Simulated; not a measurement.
Band offsets of MgO less GaN at a (10-10) junction, both in the wurtzite type (MgO held in this type, which need not be the stable form) on the lattice of ZnO, plain interfaces, from a 4/4 superlattice relaxed at PBE. Every level ran on that geometry; hybrids on coarser meshes.

Levels used, each named beside its values: PBE (plane waves to 420 eV, PAW); HSE06 (plane waves to 420 eV, PAW). Geometries and values that name no level are of the first. No spin–orbit coupling; PBE gaps are too small against experiment. Its k-point mesh 7×5×1, Fermi–Dirac width 0.01 eV. HSE06 ran on meshes of its own (6×4×4, 5×3×1); its edges and gaps are taken over the mesh and over extra points off it, mostly where PBE has its edges.

```json
[
 {"level": "PBE", "valence offset (eV)": "-2.00", "conduction offset (eV)": "–", "alignment": "–"},
 {"level": "HSE06 edges, PBE line-up", "valence offset (eV)": "…", "conduction offset (eV)": "…", "alignment": "–"},
 {"level": "HSE06", "valence offset (eV)": "…", "conduction offset (eV)": "…", "alignment": "–"}
]
```

Problem. Complete the blanks.

Solution. 
- HSE06 edges, PBE line-up, valence offset (eV): -2.41
- HSE06 edges, PBE line-up, conduction offset (eV): -0.05
- HSE06, valence offset (eV): -2.41
- HSE06, conduction offset (eV): -0.05

Against the last row, PBE's valence offset differs by +0.41 eV (PBE less that row).
